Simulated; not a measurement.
Take PbI2 in the CdI2 type structure (space group P-3m1, No. 164; a = 4.5603 Å, c = 7.0557 Å) as the base. Axes: x lies along a and z along c of the hexagonal cell.

Computed with Kohn–Sham DFT with the r2SCAN+rVV10 functional, run with PAW and 500 eV plane waves, no spin-orbit coupling, earlier PAW set.

Strains are applied to the cell and any free atomic positions relax.

One change was made to it. Results:

The electron mass (principal values) goes from 0.24, 0.24, 1.3 mₑ (at A) to 0.22, 0.28, 1.4 mₑ (at A); the energy rises by 2.4 meV/atom; the largest internal atomic displacement comes out as 0.051 Å.

Which of these changes matches the shifts?
A. strain tensor (xx, yy, zz, yz, xz, xy) = (−0.96, +1.36, +1.98, +0.02, −1.55, −1.00) %
B. isotropic strain +0.82 %
C. isotropic strain −2.47 %
D. isotropic strain +1.84 %

A, strain tensor (xx, yy, zz, yz, xz, xy) = (−0.96, +1.36, +1.98, +0.02, −1.55, −1.00) %. For comparison, the electron mass in the other runs: isotropic strain +0.82 % gives 0.25, 0.25, 1.4 mₑ (at A); isotropic strain +1.84 % gives 0.26, 0.26, 1.6 mₑ (at A); isotropic strain −2.47 % gives 0.23, 0.23, 0.96 mₑ (at A).

With I and Pb present, leaving out spin-orbit coupling can change the band edges. The levels and masses belong to the bands next to the band gap. Effective masses come from finite differences of ±0.01 Å⁻¹. Stability against distortions was not tested.
